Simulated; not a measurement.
Pair distribution function (total) of Al (fcc), cell Al32, begun in the crystal structure, held near 7 GPa [in the run: it stayed crystalline; mean temperature 309 K (target 300 K); density 2.94 g/cm³, volume -8 % from the start crystal's; 2×2×2 k-points, which a denser mesh shifts by -0.8 GPa in pressure and 0.07 eV/Å in forces], from MD at 309 K. These are r2SCAN (plane waves, PAW) values and carry that method's errors. Volume per atom 15.25 Å³, mean pressure 6.8 GPa.

```
r (Å) | g(r)
     1.82 |  0.00
     1.86 |  0.00
     1.90 |  0.00
     1.94 |  0.00
     1.98 |  0.00
     2.02 |  0.00
     2.06 |  0.00
     2.10 |  0.00
     2.14 |  0.00
     2.18 |  0.00
     2.22 |  0.00
     2.26 |  0.00
     2.30 |  0.00
     2.34 |  0.00
     2.38 |  0.00
     2.42 |  0.00
     2.46 |  0.00
     2.50 |  0.04
     2.54 | # 0.22
     2.58 | ### 0.74
     2.62 | ####### 1.88
     2.66 | ############## 3.65
     2.70 | ###################### 5.83
     2.74 | ############################ 7.53
     2.78 | ############################## 8.07
     2.82 | ########################## 6.96
     2.86 | ################### 5.10
     2.90 | ############# 3.48
     2.94 | ####### 1.94
     2.98 | ### 0.92
     3.02 | # 0.39
     3.06 | # 0.18
     3.10 |  0.06
     3.14 |  0.02
     3.18 |  0.01
     3.22 |  0.00
     3.26 |  0.00
     3.30 |  0.00
     3.34 |  0.00
     3.38 |  0.00
     3.42 |  0.00
     3.46 |  0.00
     3.50 |  0.00
     3.54 |  0.01
     3.58 |  0.01
     3.62 |  0.03
     3.66 |  0.06
     3.70 | # 0.16
     3.74 | # 0.38
     3.78 | ## 0.61
     3.82 | ### 0.94
     3.86 | ##### 1.40
     3.90 | ###### 1.66
```

**Question.** State where the first shell ends and the number of neighbours in it.

**Answer.** g is nil from 3.2 to 3.5 Å, so any cut there serves; 12.0 neighbours in the shell, from n = 4πρ∫r²g(r)dr.
